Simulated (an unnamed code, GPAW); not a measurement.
A GPAW input for a self-consistent single point of CaZrN2 (R-3m, 4 atoms in the cell) (DFT PBEsol, plane waves, GPAW PAW datasets PBEsol (made by gpaw-setup)):

```python
from ase import Atoms
from ase.units import GPa
from gpaw import GPAW, PW, FermiDirac

atoms = Atoms(['Ca', 'Zr', 'N', 'N'],
              cell=[[1.667530, 0.962748, 5.642015],
                    [-1.667530, 0.962748, 5.642015],
                    [0.000000, -1.925498, 5.642015]],
              scaled_positions=[[0.000000, 0.000000, 0.000000],
                                [0.500000, 0.500000, 0.500000],
                                [0.238120, 0.238120, 0.238120],
                                [0.761880, 0.761880, 0.761880]],
              pbc=True)

calc = GPAW(mode=PW(950),
            xc='PBEsol',
            kpts={'size': (8, 8, 8), 'gamma': True},
            occupations=FermiDirac(0.05),
            nbands=-6,
            convergence={'density': 1e-05, 'energy': 1e-05, 'bands': -4},
            symmetry={'symmorphic': False, 'tolerance': 0.0005},
            maxiter=120)

atoms.calc = calc

energy = atoms.get_potential_energy()
print('Energy (eV):', round(energy, 6))
forces = atoms.get_forces()
print('Forces (eV/Ang):')
print(forces.round(5))
stress = atoms.get_stress()
print('Stress (GPa, Voigt):', (stress / GPa).round(4))
```

Q: Translate this input to the unnamed code.

A: This is the input that was run; spellings and numerical settings could be chosen otherwise.

Unnamed-code input:
```yaml
crystal:
  lattice:
    - [1.667530, 0.962748, 5.642015]
    - [-1.667530, 0.962748, 5.642015]
    - [0.000000, -1.925498, 5.642015]
  atoms:
    - { symbol: Ca, position: [0.000000, 0.000000, 0.000000] }
    - { symbol: Zr, position: [0.500000, 0.500000, 0.500000] }
    - { symbol: N, position: [0.238120, 0.238120, 0.238120] }
    - { symbol: N, position: [0.761880, 0.761880, 0.761880] }
kpoints:
  mp_grid: { grid: [8, 8, 8] }
hamiltonian:
  xc: pbesol
  pseudopotentials: { paw: { folder: ./paw }, kind: paw }
scf:
  occupations: { method: fermi_dirac, width: 0.0037 Ry }
output:
  forces: true
  eigenvalues: true
  stress: true
```

Basis, cutoffs, solver keys and any potentials are the target program's own. This input uses DFT, PBEsol, plane waves, PAW files made with PBE. The width in Ry is rounded to four decimals.

The starting cell comes from a database of computed structures (which also holds hypothetical and non-ambient phases and stackings), without a prior relaxation at this level. Its lattice was rescaled by a random factor within 2.5 % of one.
